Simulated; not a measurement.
The slab is Si(100) 2x1 dimer surface, one row of 4 dimers, 5 layers, bottom layer H-capped and fixed, every top atom capped by H; cell 7.7 x 15.3 Å; two neighbouring H replaced by OH; about 5 Å thick over the host's atoms, 24 atoms held; the lower dihydride is canted and the layers over it are shifted sideways by a few tenths of an Å, alike in all states. The numbers are results of PBE-D3(BJ) (plane waves to 420 eV, PAW), not measurements. k mesh 2 x 1 x 1. The slab states were run without spin polarisation. No spin-orbit coupling. A thicker slab, a larger cell or a denser mesh can move such energies by a tenth of an eV or more. No zero-point or entropy terms are included. Each state was relaxed from one prepared geometry.

One HfCl4 a cell is brought to Si(100)-2x1:H with two OH. Relaxed result near the molecule:

```
atom    x (Å)   y (Å)   z (Å)
------  -----  ------  ------
H(30)   8.809   4.425   9.018
H(31)   4.565   4.387   9.018
H(60)   8.818  12.153   9.013
H(61)   4.587  12.173   9.021
O(62)   4.247   8.291   9.227
H(63)   3.311   8.321   9.592
O(64)   9.272   8.334   9.225
H(65)   8.613   8.935   9.628
Hf(a0)  5.836   8.228  10.801
Cl(a1)  3.972   8.251  12.221
Cl(a2)  6.543   6.210   9.855
Cl(a3)  7.484   8.403  12.458
Cl(a4)  6.666  10.118   9.585
```

### Question
What is the adsorption energy against the free HfCl4 and the slab before, and how much of it is dispersion?

### Answer
-1.15 eV (negative: bound); the D3 term gives -0.77 eV of it. Bonds to the surface: O(62)-Hf(a0) 2.24 Å.
